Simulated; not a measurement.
A structure of bcc Mo (1 1 1) on diamond (1 1 1) (film strained to the substrate, faces as cut) off equilibrium:

```yaml
crystal:
  lattice:
    - [4.37424, 0.00000, -0.00145]
    - [-2.18712, 3.78820, -0.02063]
    - [0.53851, -0.45990, 24.55981]
  atoms:
    - { symbol: C, position: [0.23830, 0.67312, 0.05404] }
    - { symbol: C, position: [0.90344, 0.00583, 0.05245] }
    - { symbol: C, position: [0.57050, 0.33791, 0.05196] }
    - { symbol: C, position: [0.90775, 0.67018, 0.03448] }
    - { symbol: C, position: [0.56972, 0.99956, 0.03375] }
    - { symbol: C, position: [0.23724, 0.33874, 0.03439] }
    - { symbol: C, position: [0.56743, 0.68459, 0.13791] }
    - { symbol: C, position: [0.23352, 0.01843, 0.13792] }
    - { symbol: C, position: [0.89980, 0.35094, 0.13790] }
    - { symbol: C, position: [0.23473, 0.68181, 0.11773] }
    - { symbol: C, position: [0.90109, 0.01496, 0.11700] }
    - { symbol: C, position: [0.56773, 0.34791, 0.11672] }
    - { symbol: C, position: [0.89674, 0.69725, 0.22201] }
    - { symbol: C, position: [0.56317, 0.03041, 0.22200] }
    - { symbol: C, position: [0.22989, 0.36398, 0.22200] }
    - { symbol: C, position: [0.56441, 0.69389, 0.20102] }
    - { symbol: C, position: [0.23085, 0.02756, 0.20103] }
    - { symbol: C, position: [0.89725, 0.36046, 0.20101] }
    - { symbol: C, position: [0.22645, 0.71050, 0.30595] }
    - { symbol: C, position: [0.89313, 0.04390, 0.30596] }
    - { symbol: C, position: [0.55972, 0.37717, 0.30596] }
    - { symbol: C, position: [0.89397, 0.70711, 0.28498] }
    - { symbol: C, position: [0.56059, 0.04041, 0.28497] }
    - { symbol: C, position: [0.22727, 0.37380, 0.28496] }
    - { symbol: C, position: [0.55684, 0.72510, 0.38988] }
    - { symbol: C, position: [0.22320, 0.05790, 0.38989] }
    - { symbol: C, position: [0.88996, 0.39172, 0.38989] }
    - { symbol: C, position: [0.22415, 0.72120, 0.36889] }
    - { symbol: C, position: [0.89085, 0.05475, 0.36892] }
    - { symbol: C, position: [0.55729, 0.38790, 0.36892] }
    - { symbol: C, position: [0.88690, 0.74122, 0.47414] }
    - { symbol: C, position: [0.55478, 0.07551, 0.47380] }
    - { symbol: C, position: [0.22149, 0.40743, 0.47328] }
    - { symbol: C, position: [0.55528, 0.73789, 0.45298] }
    - { symbol: C, position: [0.22149, 0.07017, 0.45298] }
    - { symbol: C, position: [0.88833, 0.40444, 0.45299] }
    - { symbol: C, position: [0.21989, 0.75785, 0.55565] }
    - { symbol: C, position: [0.88749, 0.09526, 0.55679] }
    - { symbol: C, position: [0.54951, 0.42350, 0.55780] }
    - { symbol: C, position: [0.88434, 0.75527, 0.53881] }
    - { symbol: C, position: [0.55407, 0.09043, 0.53822] }
    - { symbol: C, position: [0.22022, 0.42035, 0.53714] }
    - { symbol: Mo, position: [0.50234, 0.18925, 0.65562] }
    - { symbol: Mo, position: [0.14991, 0.48171, 0.62766] }
    - { symbol: Mo, position: [0.17733, 0.55839, 0.73902] }
    - { symbol: Mo, position: [0.83713, 0.86723, 0.69745] }
    - { symbol: Mo, position: [0.84625, 0.91682, 0.81529] }
    - { symbol: Mo, position: [0.51082, 0.23543, 0.77520] }
    - { symbol: Mo, position: [0.51324, 0.26954, 0.89390] }
    - { symbol: Mo, position: [0.17962, 0.59335, 0.85133] }
    - { symbol: Mo, position: [0.18066, 0.60518, 0.96344] }
    - { symbol: Mo, position: [0.84515, 0.94494, 0.93357] }
```

The numbers are results of PBE (plane waves to 420 eV, PAW), not measurements. No spin–orbit coupling; the runs are not spin-polarised. Its k-point mesh 7×7×1, Fermi–Dirac width 0.05 eV.

### Question
What forces act on the atoms (eV/Å, in the order given), and what is the pressure?

### Answer
| atom | Fx | Fy | Fz |
|---|---|---|---|
| C1 | 0.159 | 0.101 | 0.636 |
| C2 | 0.223 | -0.020 | 0.375 |
| C3 | -0.125 | 0.121 | -0.291 |
| C4 | -0.821 | -0.035 | -0.231 |
| C5 | 0.190 | -0.136 | -0.560 |
| C6 | 0.056 | -0.477 | -0.040 |
| C7 | 0.043 | 0.006 | -0.212 |
| C8 | -0.008 | 0.054 | -0.152 |
| C9 | -0.007 | -0.036 | -0.189 |
| C10 | -0.073 | 0.018 | 0.399 |
| C11 | -0.040 | -0.050 | 0.228 |
| C12 | -0.040 | -0.117 | 0.236 |
| C13 | -0.011 | 0.007 | -0.074 |
| C14 | -0.004 | 0.021 | -0.079 |
| C15 | 0.011 | 0.006 | -0.070 |
| C16 | -0.056 | -0.011 | 0.089 |
| C17 | 0.012 | -0.029 | 0.085 |
| C18 | 0.004 | 0.054 | 0.082 |
| C19 | -0.010 | 0.026 | -0.050 |
| C20 | -0.008 | 0.021 | -0.043 |
| C21 | 0.002 | 0.018 | -0.043 |
| C22 | -0.008 | 0.012 | 0.037 |
| C23 | 0.003 | 0.016 | 0.034 |
| C24 | -0.005 | 0.010 | 0.045 |
| C25 | -0.036 | 0.010 | -0.077 |
| C26 | -0.044 | 0.073 | -0.095 |
| C27 | 0.021 | 0.074 | -0.063 |
| C28 | -0.006 | 0.018 | 0.067 |
| C29 | 0.003 | -0.003 | 0.070 |
| C30 | 0.006 | 0.019 | 0.064 |
| C31 | -0.163 | 0.103 | -0.239 |
| C32 | -0.007 | 0.006 | -0.203 |
| C33 | -0.108 | 0.128 | -0.373 |
| C34 | 0.036 | 0.042 | 0.115 |
| C35 | 0.013 | -0.025 | 0.218 |
| C36 | -0.028 | -0.039 | 0.193 |
| C37 | -0.433 | 0.935 | -0.090 |
| C38 | -0.277 | 0.019 | -0.042 |
| C39 | 0.054 | -0.118 | 0.703 |
| C40 | 0.138 | 0.129 | 0.316 |
| C41 | 0.041 | -0.375 | -0.374 |
| C42 | 0.076 | -0.148 | -0.783 |
| Mo43 | 0.017 | 0.089 | 0.930 |
| Mo44 | 0.691 | -0.082 | 0.857 |
| Mo45 | 0.020 | -0.149 | -0.902 |
| Mo46 | -0.023 | -0.402 | 0.373 |
| Mo47 | 0.008 | -0.079 | -0.002 |
| Mo48 | 0.024 | -0.027 | 0.121 |
| Mo49 | 0.266 | -0.219 | -0.641 |
| Mo50 | 0.037 | -0.161 | 0.953 |
| Mo51 | 0.395 | 0.676 | -0.743 |
| Mo52 | -0.210 | -0.073 | -0.565 |

Pressure: -0.32 GPa.
